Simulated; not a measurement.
Given:

End structure of the (112) surface of NbAs in its 1x1 cell (cut with top plane 2 Nb, bottom plane 2 As), outermost plane spacing 0.37 Å in the ideal cut:

```yaml
crystal:
  lattice:
    - [4.91263, 0.00000, 0.00000]
    - [0.00000, 6.36848, 0.00000]
    - [0.00000, 0.00000, 28.00000]
  atoms:
    - { symbol: As, position: [0.51423, 0.70750, 0.28721] }
    - { symbol: As, position: [0.23577, 0.20750, 0.28721] }
    - { symbol: Nb, position: [0.74111, 0.34830, 0.30831] }
    - { symbol: Nb, position: [0.00889, 0.84830, 0.30831] }
    - { symbol: As, position: [0.99577, 0.55937, 0.37270] }
    - { symbol: As, position: [0.75423, 0.05937, 0.37270] }
    - { symbol: Nb, position: [0.25297, 0.20140, 0.38327] }
    - { symbol: Nb, position: [0.49703, 0.70140, 0.38327] }
    - { symbol: As, position: [0.50087, 0.41309, 0.45210] }
    - { symbol: As, position: [0.24913, 0.91309, 0.45210] }
    - { symbol: Nb, position: [0.75054, 0.05331, 0.46688] }
    - { symbol: Nb, position: [0.99946, 0.55331, 0.46688] }
    - { symbol: As, position: [0.99855, 0.26589, 0.53509] }
    - { symbol: As, position: [0.75145, 0.76589, 0.53509] }
    - { symbol: Nb, position: [0.25093, 0.90669, 0.54575] }
    - { symbol: Nb, position: [0.49907, 0.40669, 0.54575] }
    - { symbol: As, position: [0.50577, 0.11865, 0.61207] }
    - { symbol: As, position: [0.24423, 0.61865, 0.61207] }
    - { symbol: Nb, position: [0.74713, 0.75705, 0.63122] }
    - { symbol: Nb, position: [0.00287, 0.25705, 0.63122] }
    - { symbol: As, position: [0.99604, 0.96634, 0.70470] }
    - { symbol: As, position: [0.75396, 0.46634, 0.70470] }
    - { symbol: Nb, position: [0.26051, 0.60652, 0.70070] }
    - { symbol: Nb, position: [0.48949, 0.10652, 0.70070] }
```

Slab: 24 atoms, As12Nb12, 11.7 Å thick at the start; k 8x6x1, smearing 0.1 eV, dipole-corrected; all atoms relaxed; held to the start's symmetry, so lower structures may exist; no spin, no spin-orbit, no U.

**Question.** What work function of the top face does PBE give?

**Answer.** 3.80 eV

**Question.** Give the surface energy (mean of two unlike faces) at the level PBE.

**Answer.** 1.78 J/m²
